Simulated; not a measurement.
This concerns the surface energy of the MoP(1 0 -1 0) slab, the mean of its two faces. Reaction: 8 MoP (P-6m2) → cell A.

Cell A: a slab of MoP (P-6m2) cut along (1 0 -1 0), 16 atoms, rectangular cell of 3.24 × 3.19 Å (10.4 Å²), symmetry Pmm2 within 0.02 Å, 20.4 Å thick under 16 Å of vacuum, in-plane vectors held at the crystal's; planes from bottom to top: (Mo | P) × 8, its two faces unlike (dipole correction applied); all atoms within 0.5 Å of the crystal's sites, in a cell too small to show a reconstruction; the host is a cell from a database of computed structures that this text hasn't matched to a measured one; spin state with PBE: run without spin, k-point mesh 9×9×1.
```
CELL_PARAMETERS angstrom
      3.24160     0.00000     0.00000
      0.00000     3.19402     0.00000
      0.00000     0.00000    36.58692
ATOMIC_POSITIONS crystal
  Mo 0.54068 0.00000 0.22489
  P  0.04068 0.50000 0.24225
  Mo 0.04068 0.00000 0.29432
  P  0.54068 0.50000 0.32067
  Mo 0.54068 0.00000 0.37238
  P  0.04068 0.50000 0.39744
  Mo 0.04068 0.00000 0.44852
  P  0.54068 0.50000 0.47409
  Mo 0.54068 0.00000 0.52523
  P  0.04068 0.50000 0.55084
  Mo 0.04068 0.00000 0.60198
  P  0.54068 0.50000 0.62763
  Mo 0.54068 0.00000 0.67874
  P  0.04068 0.50000 0.70426
  Mo 0.04068 0.00000 0.75401
  P  0.54068 0.50000 0.78275
```

Reference: MoP (P-6m2), 2 atoms in the cell, the relaxed perfect crystal repeated, atoms not moved again; this is a cell from a database of computed structures that this text hasn't matched to a measured one; spin state with PBE: run without spin, k-point mesh 9×9×11 on the run's own vectors.

Computed with an electronic-structure code (plane waves, PAW), the program's default PAW set, cutoff 420 eV. The structures are at rest with PBE, within the held lattices. Neutral cells; Fermi-Dirac smearing of at most 0.05 eV in the solids, energies taken to zero width. A dispersion term (D3(BJ), or D4 for r2SCAN) was computed beside these levels and is taken off wherever the name lacks it. Nuclei at rest; no vibrational terms. The structures are the rest points that the relaxations reached, not proven lowest. No correction for cell size.

Question: What value does PBE give?

Answer: 2.11 J/m², for 8 MoP (P-6m2) → cell A.

The program is a first-principles code.
